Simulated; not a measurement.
Subject: the surface energy of the clean, relaxed CdTe(110) slab, the mean of its two faces. Reaction: 8 CdTe (zinc blende) → cell A.

Cell A: a slab of CdTe (zinc blende, F-43m) cut along (110), 16 atoms, rectangular cell of 6.62 × 4.68 Å (31.0 Å²), symmetry Pmn2₁ within 0.02 Å, 16.8 Å thick under 16 Å of vacuum, in-plane vectors held at the crystal's; planes from bottom to top: Te | Cd | CdTe × 6 | Cd | Te; no atoms added or missing; the outermost Cd of each face has relaxed inward and is bound to 3 Te at 2.80 Å; spin state with PBE: run without spin, k-point mesh 5×7×1.
```
CdTe
1.0
    6.61926     0.00000     0.00000
    0.00000     4.68053     0.00000
    0.00000     0.00000    32.38184
Cd Te
8 8
Direct
  0.98362   0.00000   0.31520
  0.98962   0.00000   0.46257
  0.55977   0.50000   0.26539
  0.49067   0.50000   0.39335
  0.99067   0.00000   0.60665
  0.05977   0.00000   0.73461
  0.48962   0.50000   0.53743
  0.48362   0.50000   0.68480
  0.75918   0.00000   0.24060
  0.74191   0.00000   0.39016
  0.23952   0.50000   0.46491
  0.23571   0.50000   0.32122
  0.73952   0.00000   0.53509
  0.73571   0.00000   0.67878
  0.25918   0.50000   0.75940
  0.24191   0.50000   0.60984
```

Reference: CdTe (zinc blende, F-43m), 2 atoms in the cell, the relaxed perfect crystal repeated, atoms not moved again, k-point mesh 5×7×13 on the run's own vectors.

All numbers come from an electronic-structure code, plane waves with PAW, the program's default PAW set, cutoff 420 eV, 500 eV for r2SCAN. The structures are at rest with PBE, within the held lattices; other levels are single points on them. HSE06 runs on coarser k-point meshes, mended by the PBE difference between the two meshes. Neutral cells; Fermi-Dirac smearing of at most 0.05 eV in the solids, energies taken to zero width. The lattices are those relaxed with PBE, so at other levels the solids can be strained, which adds to the spread. A dispersion term (D3(BJ), or D4 for r2SCAN) was computed beside these levels and is taken off wherever the name lacks it. Nuclei at rest; no vibrational terms. The structures are the rest points that the relaxations reached, not proven lowest. The runs are scalar-relativistic, without spin-orbit coupling. No correction for cell size. Cell A has symmetry Pmn2₁ within 0.02 Å and got no random move, so less symmetric positions, which may lie lower, weren't tried.

Problem. Give the value at the level r2SCAN.

Solution. 0.27 J/m², for 8 CdTe (zinc blende) → cell A.

Problem. How does the value move with the functional?

Solution. 
```
Level  value (J/m²)  less r2SCAN
-----  ------------  -----------
PBE            0.20        -0.07
HSE06          0.24        -0.03
```

The levels shown span 0.07 J/m², from PBE (0.20) to r2SCAN (0.27).
